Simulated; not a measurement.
# BeAlNS (model structure, started from the AlSiCN type, P3m1, No. 156, 4 atoms in the cell)

Level of theory: dielectric-dependent PBEsol hybrid (PAW).

Settings: plane-wave cutoff 460 eV, 9×9×6 k mesh (along the axes of the cell as run), Fermi–Dirac smearing 0.01 eV, exact-exchange fraction 0.187 as found, scalar-relativistic PAW data made under PBE.

Cell (relaxed with PBEsol):

```cif
data_AlBeNS
_chemical_formula_sum 'Al1 Be1 S1 N1'
_space_group_name_H-M_alt 'P3m1'
_space_group_IT_number 156
_space_group_name_Hall 'P 3 -2"'
_cell_length_a 3.23461
_cell_length_b 3.23461
_cell_length_c 5.34678
_cell_angle_alpha 90.000
_cell_angle_beta 90.000
_cell_angle_gamma 120.000
loop_
_atom_site_label
_atom_site_type_symbol
_atom_site_symmetry_multiplicity
_atom_site_Wyckoff_symbol
_atom_site_fract_x
_atom_site_fract_y
_atom_site_fract_z
_atom_site_occupancy
Al1 Al 1 b 0.33333 0.66667 0.55273 1
Be1 Be 1 c 0.66667 0.33333 0.95075 1
S1 S 1 b 0.33333 0.66667 0.11221 1
N1 N 1 c 0.66667 0.33333 0.63431 1
```

```
Property                        Value
--------  ---------------------------
band gap  3.81 eV (on the SCF k mesh)
```

Note: the relaxation could raise the start's symmetry but not lower it, so the cell can be a saddle point; cell and atoms aren't relaxed at this level (largest force component 0.05 eV/Å, pressure -1.6 GPa).

Computing time: very roughly 5 core-minutes.

A model structure was made by putting elements into a prototype or built by hand; it is no filed structure, need not be a known phase, and can be a saddle point held by its symmetry.

The program is a code for electronic structure.
